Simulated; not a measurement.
Consider the following.

```xyz
3
Lattice="0.0000 3.0133 3.0133 3.0133 0.0000 3.0133 3.0133 3.0133 0.0000" Properties=species:S:1:pos:R:3 pbc="T T T"
Ta     0.0000     0.0000     0.0000
Zn     1.5067     1.5067     1.5067
Zn     4.5200     4.5200     4.5200
```

No spin polarisation.

A single point on hypothetical fluorite TaGe2 with a change (Ge → Zn), its geometry relaxed with PBEsol.

Calculations: unnamed code, r2SCAN, PAW, cutoff 500 eV, scalar-relativistic without spin-orbit coupling. k-mesh 13×13×13 (Γ-centred); smearing 0.05 eV (Fermi–Dirac).

### Question
What band gap does the calculation give?

### Answer
Zero.

### Question
Predict the pressure.

### Answer
1.8 GPa.

Single points use the geometry relaxed with PBEsol. No phonon test of stability was made. All final runs are without spin polarisation. The cell was made from TaGe2 by this change: Ge → Zn; the result is a hypothetical phase, not in the database extracts checked. A run without spin polarisation can't by itself rule out a magnetic state.
